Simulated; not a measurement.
For Ge3N4 (β phase, P6₃/m, No. 176), LDA (plane waves, PAW) gives:

```
Quantity                       Result
---------------------  --------------
lattice parameter a           7.992 Å
c axis length                 3.060 Å
enthalpy of formation  -0.340 eV/atom
```

Question: What does PBE-D3(BJ) (PAW) give for the same quantities?

Answer: 
- lattice constant a: 8.083 Å (rises by 1.1 %)
- lattice parameter c: 3.098 Å (increases by 1.2 %)
- formation enthalpy: -0.097 eV/atom (moves by +0.243 eV/atom)

Changes are worked out from the printed values.

Unless a cell is named, each level is at its own relaxed cell (LDA 12.09, PBE-D3(BJ) 12.52 Å³/atom).

Caveats: the relaxation could not lower the start's symmetry, so the cell can be a saddle point above a distorted one (LDA, PBE-D3(BJ)). A second code gives formation enthalpies lower by about 0.08 eV per N atom, which matters for values this small. The program's density-functional and Hartree–Fock values are scalar-relativistic unless marked +SOC, with PAW data made under PBE.
